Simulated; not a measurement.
Here is the system:

End structure of OH on the (111) surface of silicon (2x2 Si adatom at T4; a constructed slab, bottom: 4 F on 4 bottom sites), one in a cell of 52 Å², started at the site 'top Si #2':

```xyz
39
Lattice="7.7357 0.0000 0.0000 -3.8679 6.6994 0.0000 0.0000 0.0000 32.5000" Properties=species:S:1:pos:R:3 pbc="T T T"
Si     0.0000     0.0000    11.1928
Si     3.8679     0.0000    11.1928
Si    -1.9339     3.3497    11.1928
Si     1.9339     3.3497    11.1928
Si     0.0000     2.2331    11.9824
Si     3.8679     2.2331    11.9824
Si    -1.9339     5.5828    11.9824
Si     1.9339     5.5828    11.9824
Si     0.0066     2.2293    14.3613
Si     3.8613     2.2293    14.3613
Si    -1.9339     5.5904    14.3613
Si     1.9339     5.5828    14.3117
Si     1.9339     1.1166    15.1865
Si     5.8018     1.0929    15.1202
Si     0.0205     4.4781    15.1202
Si     3.8474     4.4781    15.1202
Si     1.9370     1.1164    17.5730
Si     5.8009     1.0559    17.4846
Si     0.0532     4.4993    17.4846
Si     3.8116     4.4999    17.4838
Si     0.0039     0.0054    18.3789
Si     3.8668     0.0019    18.3891
Si    -1.9362     3.3522    17.9523
Si     1.9323     3.3462    18.3801
Si    -0.0165    -0.0007    20.7859
Si     3.8717    -0.0002    20.8002
Si    -1.9420     3.3557    20.2374
Si     1.9287     3.3696    20.7878
Si    -0.1546     2.3252    21.4084
Si     4.0083     2.3246    21.4140
Si    -1.9411     5.4177    21.4130
Si     1.9273     5.5911    21.5600
F      0.0166     0.0096     9.5733
F      3.8513     0.0096     9.5733
F     -1.9339     3.3497     9.5739
F      1.9339     3.3305     9.5733
Si    -1.9427     3.3560    22.8807
O      1.8398     5.6465    23.2378
H      2.5845     5.2462    23.7145
```

Set-up: 39 atoms, 13.0 Å thick at the start with caps and adatoms under the adsorbate (thin: gaps and levels are the slab's own); mesh 3x3x1; 0.01 eV smearing; dipole correction on; single point; no symmetry held, on the structure that PBE left; spin-polarised, ending with about 1.0 μB a cell; orders that need a larger cell were not tried, no spin-orbit, no U, no dispersion correction. The program's check for a lower electronic state was not made. At the end it is bonded to Si. In PBE it is, or lies within 0.03 eV of, the lowest of the starts that converged; the order may differ at this level.

A negative adsorption energy means that the adsorbate is more stable on the surface than in its reference.

**Question.** Predict the adsorption energy against H2O(g) − ½ H2(g) at the same level from r2SCAN, at the PBE geometry and the start's symmetry.

**Answer.** -1.55 eV

**Question.** Estimate the change of the step from the bottom to the top vacuum level, against the clean slab that r2SCAN, at the PBE geometry and the start's symmetry returns for this input.

**Answer.** -0.17 eV

**Question.** Predict the highest filled level below the top vacuum level from r2SCAN, at the PBE geometry and the start's symmetry.

**Answer.** 4.51 eV

**Question.** What is the computed gap of the slab on its k-mesh (r2SCAN, at the PBE geometry and the start's symmetry)?

**Answer.** 0.45 eV
